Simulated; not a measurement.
# MoS2: stacking variants

The reference is MoS₂ in the 2H-MoS2 type structure (space group P6_3/mmc, No. 194; layered, stacked along the Cartesian z axis).

```
CELL_PARAMETERS angstrom
      3.17320     0.00000     0.00000
     -1.58660     2.74807     0.00000
      0.00000     0.00000    12.43700
ATOMIC_POSITIONS crystal
  Mo 0.33333 0.66667 0.25000
  Mo 0.66667 0.33333 0.75000
  S  0.33333 0.66667 0.62490
  S  0.66667 0.33333 0.12490
  S  0.66667 0.33333 0.37510
  S  0.33333 0.66667 0.87510
```

Each stacking is fully relaxed; shifts [u, v] are in units of the layer's in-plane vectors (at 120° in hexagonal layers), while a₁, a₂ are such vectors taken at 60°.

Calculations: DFT with r2SCAN+rVV10, PAW potentials and a 500 eV plane-wave cutoff, without spin-orbit coupling, earlier PAW set.

Notes on the quantities. gap character: in this cell's own zone, which can be folded.

| variant | shortest interatomic distance | gap character | band gap |
|---|---|---|---|
| base | 2.404 Å | indirect, Γ → K–Γ (47 % along) | 1.01 eV |
| one layer a cell, next layer shifted by (a₁+a₂)/3, start R3m | 2.403 Å | indirect, T → k = (0.167, -1/2, -0.167) in the run's primitive reciprocal basis | 1.02 eV |
| two layers a cell, second shifted by (a₁+a₂)/3, start P-6m2 | 2.404 Å | indirect, Γ → K | 1.00 eV |
| two layers a cell, second turned by 180° and shifted by 2(a₁+a₂)/3, start P6_3/mmc | 2.404 Å | indirect, Γ → K | 1.04 eV |
| two layers a cell, second turned by 180° and shifted by (a₁+a₂)/3, start P6_3/mmc | 2.403 Å | indirect, Γ → H | 1.33 eV |
| one layer a cell, next layer shifted by [0, 0], start P-6m2 | 2.403 Å | ___ | ___ |

**Question.** Complete the table.

**Answer.** 
- one layer a cell, next layer shifted by [0, 0], start P-6m2, gap character: indirect, A → K
- one layer a cell, next layer shifted by [0, 0], start P-6m2, band gap: 1.34 eV

Whether these cells are dynamically stable was not tested. k-point labels follow each cell's own Brillouin zone.
